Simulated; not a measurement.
# PBE against PBEsol: Mg2Sn, uniaxial stress, 3 GPa tension along z

The reference is Mg2Sn (space group Fm-3m, No. 225; a = 6.818 Å; relaxed with 0.1 eV smearing). Axes: x, y, z lie along the cube axes.

(Cell as relaxed with PBE.)

Levels (PAW): PBE (420 eV, no SOC); PBEsol (420 eV, without spin-orbit coupling).

Each level relaxes its own structure.

| base | PBE | PBEsol |
|---|---|---|
| volume per atom | 26.41 Å³ | 25.60 Å³ |
| lattice parameter a | 6.818 Å | 6.747 Å |
| band gap | zero | zero |

One thing is altered: uniaxial stress, 3 GPa tension along z; all other stress components relax to zero.

| quantity | PBE | PBEsol |
|---|---|---|
| strain response (xx, yy, zz) | (−1.26, −1.26, +5.46) % | ___ |
| energy relative to the base (free energy F) | +13 meV/atom | ___ |
| shortest interatomic distance | 2.982 Å | ___ |

Question: Given the PBE results, estimate those of PBEsol.

Answer: 
- strain response (xx, yy, zz), PBEsol: (−1.18, −1.18, +5.03) %
- energy relative to the base (free energy F), PBEsol: +12 meV/atom
- shortest interatomic distance, PBEsol: 2.949 Å

PBE's energy relative to the base lies 1.4 meV/atom above PBEsol's; PBE's shortest interatomic distance lies 0.0337 Å above PBEsol's (1.1 %). Neither level is exact; PBEsol is the comparison here, not a measurement.

Beyond what the load breaks, stability against distortions was not tested.
